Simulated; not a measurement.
## Zn: transverse stress against strain

Zn (hcp, P6_3/mmc, 14.136 Å³/atom at rest, c along z) under a strain ε along a direction in the basal plane (axis x), the other axes held. PBEsol in a plane-wave DFT program (PAW, default set), 420 eV, 25×25×13 Γ-centred mesh, Fermi-Dirac smearing 0.10 eV; ions are relaxed within the symmetry of each cell. Stress is positive for a compressed cell.

Here s stands for strain and y for stress zz.

| strain (%) | stress zz (GPa) |
|---|---|
| -1.50 | 0.88 |
| -1.00 | 0.56 |
| -0.50 | 0.27 |
| 0.00 | 0.00 |
| 0.50 | -0.27 |
| 1.00 | -0.53 |
| 1.50 | -0.81 |
| 3.00 | ? |

The 7 complete rows are fitted with a straight line, y against s. Means: s 0, y 0.014. About the means, the sum of products is -3.8950 and the sum of squares of s is 7.0000; the slope is their ratio. Least squares gives y = 0.014 - 0.5564·s. Residuals (row less fit): 0.031, -0.010, -0.022, -0.014, -0.006, 0.012, 0.011; standard error 0.020 (degrees of freedom: 5). The slope gives the elastic constant C13 = 56 ± 0.8 GPa.

Problem. Estimate the missing y (s = 3.00); what did the run itself give?

Solution. y = 0.014 - 0.5564 × 3.0 = -1.655 GPa. The calculation gives -1.75 GPa, 0.095 GPa below the prediction (3.6 % of the range of y in the table once this row is filled in). The row lies outside the fitted rows, so this is an extrapolation. From the scatter of the fitted rows alone, a prediction at this place has a standard error of 0.032 GPa, so the miss is 3.0 times that.

One order more doesn't follow all runs of the series either: the slope changes along it. In a metal these values are sensitive to mesh and smearing; energies are taken to zero smearing, stresses follow the free energy. Rows are the converged runs of the series near zero and its far end; series whose fitted rows scatter by over a few per cent of the range, as at a crossing or softening among them, aren't shown in this form. Most that stay on the fit to the last digits aren't either.
